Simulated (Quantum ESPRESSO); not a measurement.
Worked example: self-consistent single point of a sheet of ZrSe2 (3 atoms in the cell) in Quantum ESPRESSO.

Method of the run: PBE, PSlibrary PAW (PBE) pseudopotentials (plane waves; Quantum ESPRESSO 7.5).

```xyz
3
Lattice="3.8126 0.0000 0.0000 -1.9063 3.3018 0.0000 0.0000 0.0000 17.0999" Properties=species:S:1:pos:R:3 pbc="T T T"
Zr    -0.0068    -0.0121     8.5574
Se    -0.0040     2.2123    10.1007
Se     1.9171     1.1016     6.9917
```

Reference input (self-consistent single point, DFT, PBE, plane waves, PSlibrary PAW (PBE) pseudopotentials): ecutwfc = 55 Ry; ecutrho = 330 Ry; occupations = smearing; smearing = marzari-vanderbilt; degauss = 0.0073499 Ry; potentials = {Zr: Zr.pbe-spn-kjpaw_psl.1.0.0.UPF, Se: Se.pbe-n-kjpaw_psl.1.0.0.UPF}; K_POINTS = automatic 5 5 1 0 0 0; conv_thr = 1e-09 Ry; mixing_beta = 0.5. This run's input differs from it in these lines:

```diff
@@ -16,3 +16,3 @@
     smearing = 'marzari-vanderbilt'
-    degauss = 0.0073499
+    degauss = 0.036749
 /
```

Log, with long lists cut:

```
     Self-consistent Calculation

     iteration #  1     ecut=    55.00 Ry     beta= 0.50
     Minimization algorithm failed to find Fermi energy: reverting to bisection
     Possible cause: smearing is larger than the electronic band-gap.

     Threshold (ethr) on eigenvalues was too large:
     Diagonalizing with lowered threshold

     Minimization algorithm failed to find Fermi energy: reverting to bisection
     Possible cause: smearing is larger than the electronic band-gap.

     negative rho (up, down):  1.243E-04 0.000E+00

     total energy              =    -686.12352299 Ry
     estimated scf accuracy    <       0.13358639 Ry

   [... lines left out ...]
     estimated scf accuracy    <       0.05188605 Ry

     iteration #  3     ecut=    55.00 Ry     beta= 0.50

     negative rho (up, down):  1.278E-04 0.000E+00

     total energy              =    -686.15304307 Ry
     estimated scf accuracy    <       0.02213347 Ry

   [... 7 blocks of this kind left out ...]

     iteration # 11     ecut=    55.00 Ry     beta= 0.50

     negative rho (up, down):  1.305E-04 0.000E+00

     total energy              =    -686.15595441 Ry
     estimated scf accuracy    <          3.8E-09 Ry

     iteration # 12     ecut=    55.00 Ry     beta= 0.50

     negative rho (up, down):  1.305E-04 0.000E+00
     End of self-consistent calculation

     the Fermi energy is    -1.1789 ev

!    total energy              =    -686.15595441 Ry
     estimated scf accuracy    <          1.1E-10 Ry
     smearing contrib. (-TS)   =       0.00940317 Ry
     internal energy E=F+TS    =    -686.16535758 Ry

     convergence has been achieved in  12 iterations

     negative rho (up, down):  1.305E-04 0.000E+00

     Forces acting on atoms (cartesian axes, Ry/au):

     atom    1 type  1   force =     0.00113058    0.00218045   -0.00561944
     atom    2 type  2   force =     0.00110217   -0.00237091    0.01247777
     atom    3 type  2   force =    -0.00223275    0.00019046   -0.00685834

     Total force =     0.015881     Total SCF correction =     0.000034

     negative rho (up, down):  1.305E-04 0.000E+00
          total   stress  (Ry/bohr**3)                   (kbar)     P=        2.29
   0.00000680  -0.00000228   0.00000676            1.00       -0.34        0.99
  -0.00000228   0.00000270  -0.00000515           -0.34        0.40       -0.76
   0.00000676  -0.00000515   0.00003725            0.99       -0.76        5.48

   JOB DONE.
```

The run converged in 12 iterations. Against the reference run the free energy rises by 7.1 meV/atom and the largest force goes from 0.295 to 0.328 eV/Å.

The starting cell was generated: these elements placed on a structure prototype, without a prior relaxation; it need not be a known phase or ordering of this composition. Its atoms were displaced at random.

Cost on one core of a shared machine: roughly 50 s.
